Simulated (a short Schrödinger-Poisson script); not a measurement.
System: MOS inversion layer, ZrO2 on p-type Si(100), at 300 K.

From the gate side: 12.9 nm ZrO2; 1100 nm Si, acceptors 4.2e17 cm⁻³.

The device is made up for the run: typed textbook-type constants, with dimensions and the other settings drawn at random. ZrO2: permittivity 25, conduction-band edge (eV) 1.45, gap (eV) 5.7, electron mass (mₑ) 0.3. Si: permittivity 11.7, conduction-band edge (eV) 0, gap (eV) 1.124, Nv at 300 K (cm⁻³) 3.1e19.

Channel valleys (confinement mass, in-plane density-of-states mass, number): Δ2 0.916, 0.19, 2; Δ4 0.19, 0.417, 4. At the gate the conduction-band edge of layer 1 lies 1.56 eV − eVg above the Fermi level of the channel; the field vanishes at the back. Gaps are held at their typed values at every temperature. Mesh 0.03 nm at interfaces.

Solved with a short Schrödinger-Poisson script written for these runs: 1D Poisson equation in equilibrium, electrons quantum, Hartree (BenDaniel-Duke, 12 states a valley, the channel's in-plane mass for all, wave functions ending at the dielectric), parabolic valleys, classical holes, full ionisation, no traps, pinning or gate leakage.

```tsv
Vg (V)	electrons (cm⁻²)	C (μF/cm²)	Δ2 E0 (meV from the Fermi level)	Δ4 E0 (meV from the Fermi level)
0.2	3.25e9	0.194	197.1	253.3
0.3	7.02e10	0.430	116.7	175.1
0.4	4.54e11	0.941	66.7	128.4
0.5	1.10e12	1.16	41.6	107.2
0.6	1.84e12	1.25	25.7	95.2
0.7	2.64e12	1.31	13.9	87.2
0.8	3.46e12	1.34	4.3	81.3
0.9	4.30e12	1.36	-4.0	76.6
1	5.15e12	1.38	-11.5	72.6
1.1	6.02e12	1.39	-18.2	69.2
1.2	6.89e12	1.41	-24.5	66.2
1.3	7.77e12	1.42	-30.5	63.5
1.4	8.65e12	1.42	-36.2	61.0
1.5	9.54e12	1.43	-41.7	58.7
1.6	1.04e13	1.44	-47.0	56.5
1.7	1.13e13	1.44	-52.1	54.4
```

Gate voltages with under 1e9 electrons/cm² are left out.

**Question.** At Vg = 1.7 V the lowest Δ2 subband lies at -52.1 meV from the Fermi level. How many electrons does it hold, and what share of all?

**Answer.** The two-dimensional density of states is g m/(πħ²) = 1.59e11 cm⁻² meV⁻¹ (both spins), kT = 25.9 meV, so n = D kT ln(1 + exp(−E/kT)) = 8.79e12 cm⁻², 0.78 of the 1.13e13 cm⁻² in all.

**Question.** Compare the slope of the sheet density between 1.5 and 1.7 V with the geometric capacitance of the layers between gate and channel.

**Answer.** q Δn/ΔV = 1.41 μF/cm²; ε0/Σ(t/ε) = 1.72 μF/cm². The ratio is 0.82: the channel acts as a further capacitance in series.
